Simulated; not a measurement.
# A computed series for KBr: response to strain

The parent structure is KBr in the rock salt structure (space group Fm-3m, No. 225).

```
KBr
1.0
    0.00000     3.35273     3.35273
    3.35273     0.00000     3.35273
    3.35273     3.35273     0.00000
K Br
1 1
Direct
  0.00000   0.00000   0.00000
  0.50000   0.50000   0.50000
```

Cartesian axes are those of the cell as printed.

Strains are applied to the cell and any free atomic positions relax; under biaxial strain the out-of-plane vector relaxes too.

Method: PBE, PAW, cutoff 420 eV, scalar-relativistic without spin-orbit coupling.

| biaxial strain, plane normal [111], relaxed out of plane (%) | out-of-plane strain (%) |
|---|---|
| 0 | 0.00 |
| 0.42 | -0.41 |
| 0.83 | -0.81 |
| 1.25 | ? |
| 1.67 | -1.65 |
| 2.08 | -2.07 |
| 2.5 | -2.49 |

Problem. Fit ε⊥ = −νε + γε² (strains in %) to the rows shown and predict the withheld row.

Solution. Least squares on the printed values gives ν = 0.97 (the biaxial Poisson response) and γ = -0.011 (largest residual 0.01 %); this predicts -1.23 %, and the run gives -1.23 %, in agreement.

Whether these cells are dynamically stable was not tested.
